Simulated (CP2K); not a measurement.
# Short convergence ladders for CaZrN2 (R3m, 4 atoms in the cell)

```yaml
crystal:
  lattice:
    - [5.89459, 0.00000, 0.00000]
    - [4.97220, 3.16598, 0.00000]
    - [4.97220, 1.44862, 2.81512]
  atoms:
    - { symbol: Ca, position: [0.00299, 0.00299, 0.00299] }
    - { symbol: Zr, position: [0.50000, 0.50000, 0.50000] }
    - { symbol: N, position: [0.23812, 0.23812, 0.23812] }
    - { symbol: N, position: [0.76188, 0.76188, 0.76188] }
```

Base method: LDA (Pade form), GPW, DZVP-MOLOPT-SR-GTH basis, GTH-PADE potentials (GTH_POTENTIALS) in CP2K 2026.2.

Base settings: CUTOFF = 500 Ry; REL_CUTOFF = 50 Ry; SMEAR/METHOD = FERMI_DIRAC; ELECTRONIC_TEMPERATURE = 232.09 K; KPOINTS/SCHEME = MONKHORST-PACK 4 4 4; GAMMA_CENTERED = T; XC_FUNCTIONAL = PADE; Ca/BASIS_SET = DZVP-MOLOPT-SR-GTH-q10; Ca/POTENTIAL = GTH-PADE-q10; Zr/BASIS_SET = DZVP-MOLOPT-SR-GTH-q12.

Core times come from one kind of shared machine, to one figure; runs under 30 s give none.

**The k-point mesh**

Moved along: GAMMA_CENTERED.

The second cell is the first with its lattice scaled by 0.98.

Only quantities that move along the ladder and can be compared are tabulated.

| KPOINTS/SCHEME | free energy less the last step's (meV/atom) | energy of the compressed cell less the first (meV/atom) | pressure (GPa) | largest difference of a force vector from the last step's (eV/Å) |
|---|---|---|---|---|
| MONKHORST-PACK 2 2 2 | 264.02 | 14.40 | -2.85 | 0.614 |
| MONKHORST-PACK 3 3 3 | 52.76 | 4.14 | -4.97 | 0.210 |
| MONKHORST-PACK 4 4 4 | 16.78 | 1.42 | -5.47 | 0.073 |
| MONKHORST-PACK 5 5 5 | 5.90 | 0.63 | -5.61 | 0.033 |
| MONKHORST-PACK 6 6 6 | 2.00 | 0.24 | -5.68 | 0.015 |
| MONKHORST-PACK 8 8 8 | 0.00 | -0.02 | -5.73 | 0.000 |

Coarsest KPOINTS/SCHEME that holds the free energy within 5 meV/atom of the last step, with all finer ones: MONKHORST-PACK 6 6 6; the step before is off by 5.9 meV/atom.

Coarsest KPOINTS/SCHEME that holds the energy of the compressed cell less the first within 2 meV/atom of the last step, with all finer ones: MONKHORST-PACK 4 4 4; the step before is off by 4.2 meV/atom.

Coarsest KPOINTS/SCHEME that holds the forces within 0.02 eV/Å: not settled: the last two steps still differ by 0.015 eV/Å, over half the tolerance, so the ladder does not show it.

**Shifted k-point meshes**

In this ladder: GAMMA_CENTERED = default.

Shifted meshes do not hold Γ, so a gap read on them misses any band edge there.

Only quantities that move along the ladder and can be compared are tabulated.

```tsv
KPOINTS/SCHEME	free energy less the last step's (meV/atom)	pressure (GPa)	largest difference of a force vector from the last step's (eV/Å)	gap on the mesh (eV)
MONKHORST-PACK 2 2 2	208.26	-3.90	0.464	1.238
MONKHORST-PACK 4 4 4	16.07	-5.52	0.065	0.640
MONKHORST-PACK 6 6 6	2.20	-5.68	0.017	0.479
MONKHORST-PACK 8 8 8	0.24	-5.73	0.003	0.413
MACDONALD 9 9 9 0.05555555556 0.05555555556 0.05555555556	0.00	-5.73	0.000	0.425
```

Coarsest KPOINTS/SCHEME that holds the pressure within 0.5 GPa of the last step, with all finer ones: MONKHORST-PACK 4 4 4; the step before is off by 1.8 GPa.

Coarsest KPOINTS/SCHEME that holds the free energy within 1 meV/atom of the last step, with all finer ones: MONKHORST-PACK 8 8 8; the step before is off by 2.2 meV/atom.

The gap on the mesh falls from 1.238 to 0.413 eV over the first four meshes, then rises slightly to 0.425 eV on the last, as each mesh samples other points near the band edges.

**The width of Fermi-Dirac smearing**

The mesh stays at the base's, so the ladder's end is converged at best in this setting alone.

Only quantities that move along the ladder and can be compared are tabulated; pressure and forces are left out.

| ELECTRONIC_TEMPERATURE | free energy less the last step's (meV/atom) | energy extrapolated to zero width less the last step's (meV/atom) | core time / last (rough) |
|---|---|---|---|
| 11604.5 K | -384.11 | 132.16 | 0.4 |
| 5802.26 K | -55.02 | 22.70 | 1.0 |
| 2320.9 K | -3.88 | 0.92 | 1.0 |
| 1160.45 K | 0.00 | 0.00 | 1 |

Widest ELECTRONIC_TEMPERATURE that holds the free energy within 5 meV/atom: not settled: the last two steps still differ by 3.9 meV/atom, over half the tolerance, so the ladder does not show it.

Widest ELECTRONIC_TEMPERATURE that holds the energy extrapolated to zero width within 2 meV/atom of the last step, with all finer ones: 2320.9 K; the step before is off by 23 meV/atom.

On the base run: the starting cell comes from a database of computed structures (which also holds hypothetical and non-ambient phases and stackings), without a prior relaxation at this level. Its lattice was rescaled by up to half a per cent. One atom (Ca) was moved a little off its site on purpose, which lowers the symmetry from R-3m to R3m. Values carry the incompleteness of an atom-centred basis. In the base run, with a pressure of about -5 GPa the cell is away from its equilibrium volume at this level.
